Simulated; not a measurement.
Starting structure for a constructed model of the (111) surface of fcc Ir, a pseudomorphic layer of Mn in the other hollow (bottom of the slab: a bare face, its two planes held).

```
CELL_PARAMETERS angstrom
      2.73720     0.00000     0.00000
     -1.36860     2.37048     0.00000
      0.00000     0.00000    30.00000
ATOMIC_POSITIONS crystal
  Ir 0.33333 0.66667 0.27283
  Ir 0.66667 0.33333 0.34733
  Ir 0.00000 0.00000 0.42183
  Ir 0.33333 0.66667 0.49633
  Ir 0.66667 0.33333 0.57082
  Ir 0.00000 0.00000 0.64532
  Mn 0.66667 0.33333 0.72717
```

Calculation: PBE (plane waves to 420 eV, PAW).

Set-up: 7 atoms, 13.6 Å thick at the start with caps and adatoms (thin: gaps and levels are the slab's own); mesh 16x16x1; 0.1 eV smearing; dipole correction on; 2 atoms held, the rest relaxed; symmetry of the start imposed; spin-polarised, with the Mn layer ferromagnetic (a 1x1 cell allows no antiferromagnetic order within the layer, which may lie lower), no spin-orbit, no U. Held atoms (counted from 1): 1, 2.

**Question.** Which atoms move most when this structure relaxes, how far, and what energy is gained?

**Answer.** the energy falls by 0.20 eV. In PBE it is, or lies within 0.01 eV a 1x1 cell of, the lowest of the 2 structures of its composition computed so far; subsurface sites and larger cells were not tried. Moves over a fifth of the largest (Å, atoms counted from 1):

```tsv
atom	Δx	Δy	Δz
Mn7	0.00	0.00	-0.33
```

Path of the relaxation:

```tsv
step	E − E_final (eV)	largest force component (eV/Å)
1	0.195	1.017
2	0.019	0.221
3	0.006	0.162
4	0.000	0.008
5	0.000	0.008
```
